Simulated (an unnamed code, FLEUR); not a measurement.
An unnamed-code input for a self-consistent single point of Mn3Si (Fm-3m, 4 atoms in the cell) (DFT, PBEsol, plane waves, PAW files made with PBE):

Unnamed-code input:
```yaml
# Mn3Si
crystal:
  lattice:
    - [0.000000, 2.821920, 2.821920]
    - [2.821920, 0.000000, 2.821920]
    - [2.821920, 2.821920, 0.000000]
  atoms:
    - { symbol: Mn, position: [0.250000, 0.250000, 0.250000], spin: 4.0 }
    - { symbol: Mn, position: [0.750000, 0.750000, 0.750000], spin: 4.0 }
    - { symbol: Mn, position: [0.500000, 0.500000, 0.500000], spin: 4.0 }
    - { symbol: Si, position: [0.000000, 0.000000, 0.000000] }
kpoints:
  mp_grid: { grid: [7, 7, 7] }
hamiltonian:
  xc: pbesol
  pseudopotentials: { paw: { folder: ./paw }, kind: paw }
magnetization:
  spin_polarized: true
scf:
  occupations: { method: fermi_dirac, width: 0.0073 Ry }
output:
  forces: true
  eigenvalues: true
  stress: true
```

**Question.** Translate this input to FLEUR.

**Answer.** One input that does it (others would too):

Input of the input generator:

```
scf Mn3Si
&input film=f /
0.0000000000 5.3326559456 5.3326559456
5.3326559456 0.0000000000 5.3326559456
5.3326559456 5.3326559456 0.0000000000
1.0
1.0 1.0 1.0

4
25 0.2500000000 0.2500000000 0.2500000000 : 4.00
25 0.7500000000 0.7500000000 0.7500000000 : 4.00
25 0.5000000000 0.5000000000 0.5000000000 : 4.00
14 0.0000000000 0.0000000000 0.0000000000 : 0.00

&comp jspins=2 /
&exco xctyp='PBEs' /
&kpt div1=7 div2=7 div3=7 /
&end /
```

```xml
<?xml version="1.0" encoding="UTF-8" standalone="no"?>
<fleurInput fleurInputVersion="0.39">
   <comment>
      scf Mn3Si                                                                                           
   </comment>
   <calculationSetup>
      <cutoffs Kmax="3.8" Gmax="13.3" GmaxXC="13.3" numbands="0"/>
      <scfLoop itmax="80" minDistance="0.00001" maxIterBroyd="15" imix="Anderson" alpha="0.05" precondParam="0.0" spinf="2.0"/>
      <coreElectrons ctail="T" frcor="F" kcrel="0" coretail_lmax="0"/>
      <xcFunctional name="PBEs" relativisticCorrections="F"/>
      <magnetism jspins="2"/>
      <soc l_soc="F" theta="0.0" phi="0.0" spav="F"/>
      <expertModes spex="0" secvar="F"/>
      <geometryOptimization l_f="T" forcealpha="1.0" forcemix="BFGS" epsdisp="0.00001" epsforce="0.00001"/>
      <ldaU l_linMix="F" mixParam="0.05" spinf="1.0"/>
   </calculationSetup>
   <cell>
      <bzIntegration valenceElectrons="49.0" mode="hist" fermiSmearingEnergy="0.00367493">
         <kPointListSelection listName="default-1"/>
         <!-- k-points included here -->
         <xi:include xmlns:xi="http://www.w3.org/2001/XInclude" href="kpts.xml"> </xi:include>
      </bzIntegration>
      <!-- symmetry operations included here -->
      <xi:include xmlns:xi="http://www.w3.org/2001/XInclude" href="sym.xml"> </xi:include>
      <bulkLattice scale="1.0">
         <bravaisMatrix>
            <row-1>    0.0000000000000000     5.3326559456000000     5.3326559456000000</row-1>
            <row-2>    5.3326559456000000     0.0000000000000000     5.3326559456000000</row-2>
            <row-3>    5.3326559456000000     5.3326559456000000     0.0000000000000000</row-3>
         </bravaisMatrix>
      </bulkLattice>
   </cell>
   <atomSpecies>
      <species name="Manganese 4.000" element="Mn" atomicNumber="25">
         <mtSphere radius="2.11" gridPoints="745" logIncrement="0.016"/>
         <atomicCutoffs lmax="8" lnonsphr="6"/>
         <electronConfig flipSpins="F">
            <coreConfig>(1s1/2) (2s1/2) (2p1/2) (2p3/2)</coreConfig>
            <valenceConfig>(3s1/2) (3p1/2) (3p3/2) (4s1/2) (3d3/2) (3d5/2)</valenceConfig>
            <stateOccupation state="(3d3/2)" spinUp="1.5" spinDown="0.5"/>
            <stateOccupation state="(3d5/2)" spinUp="3.0" spinDown="0.0"/>
         </electronConfig>
         <energyParameters s="4" p="4" d="3" f="4"/>
         <lo type="SCLO" l="0" n="3" eDeriv="0"/>
         <lo type="SCLO" l="1" n="3" eDeriv="0"/>
      </species>
      <species name="Silicon (Si)" element="Si" atomicNumber="14">
         <mtSphere radius="2.11" gridPoints="745" logIncrement="0.015"/>
         <atomicCutoffs lmax="8" lnonsphr="6"/>
         <electronConfig flipSpins="F">
            <coreConfig>(1s1/2) (2s1/2) (2p1/2) (2p3/2)</coreConfig>
            <valenceConfig>(3s1/2) (3p1/2) (3p3/2)</valenceConfig>
            <stateOccupation state="(3p1/2)" spinUp="0.3333333333" spinDown="0.3333333333"/>
            <stateOccupation state="(3p3/2)" spinUp="0.6666666667" spinDown="0.6666666667"/>
         </electronConfig>
         <energyParameters s="3" p="3" d="3" f="4"/>
      </species>
   </atomSpecies>
   <atomGroups>
      <atomGroup species="Manganese 4.000">
         <relPos label="                   1">1.000/4.000 1.000/4.000 1.000/4.000</relPos>
         <relPos label="                   2">-1.000/4.000 -1.000/4.000 -1.000/4.000</relPos>
         <force calculate="T" relaxXYZ="TTT"/>
      </atomGroup>
      <atomGroup species="Manganese 4.000">
         <relPos label="                   3">1.000/2.000 1.000/2.000 1.000/2.000</relPos>
         <force calculate="T" relaxXYZ="TTT"/>
      </atomGroup>
      <atomGroup species="Silicon (Si)">
         <relPos label="                   4">.0000000000 .0000000000 .0000000000</relPos>
         <force calculate="T" relaxXYZ="TTT"/>
      </atomGroup>
   </atomGroups>
   <output dos="F" band="F" slice="F">
      <checks vchk="F" cdinf="F"/>
      <bandDOS minEnergy="-.5*Htr" maxEnergy="0.5*Htr" sigma="0.015" storeEVData="T"/>
      <vacuumDOS vacdos="F" integ="F" star="F" nstars="0" locx1="0.0" locy1="0.0" locx2="0.0" locy2="0.0" nstm="0" tworkf="0.0"/>
      <unfoldingBand unfoldBand="F" supercellX="1" supercellY="1" supercellZ="1"/>
      <plotting iplot="0" polar="F">
         <plot TwoD="T" vec1="  1.0  0.0  0.0" vec2="  0.0  1.0  0.0" vec3="  0.0  0.0  1.0" zero="  0.0  0.0  0.0" file="plot"/>
      </plotting>
      <chargeDensitySlicing numkpt="0" minEigenval="0.0" maxEigenval="0.0" nnne="0" pallst="F"/>
      <specialOutput eonly="F"/>
      <magneticCircularDichroism mcd="F" energyLo="-10.0" energyUp="0.0"/>
   </output>
  <!-- We include the file relax.xml here to enable relaxations (see documentation) -->
  <xi:include xmlns:xi="http://www.w3.org/2001/XInclude" href="relax.xml"> <xi:fallback/> </xi:include>
</fleurInput>
```

Basis settings and potentials, where a program has them, do not carry over. This input uses DFT, PBEsol, all-electron FLAPW (FLEUR), scalar-relativistic valence. The width in Ry is rounded to four decimals. Both were run: size of the net moment 0.28 μB/atom in the unnamed code and 0.27 in FLEUR.

On FLEUR: the starting cell comes from a database of computed structures (which also holds hypothetical and non-ambient phases and stackings), without a prior relaxation at this level. The magnetic order is the one reached from the typed start; others were not searched systematically. Values depend on the basis (sphere radii, cutoffs, local orbitals), which need not be converged.

On the unnamed code: the starting cell comes from a database of computed structures (which also holds hypothetical and non-ambient phases and stackings), without a prior relaxation at this level. The magnetic order is the one reached from the typed start; others were not searched systematically. The program warned that a starting moment was not kept. With a pressure of about -9 GPa the cell is away from its equilibrium volume at this level.
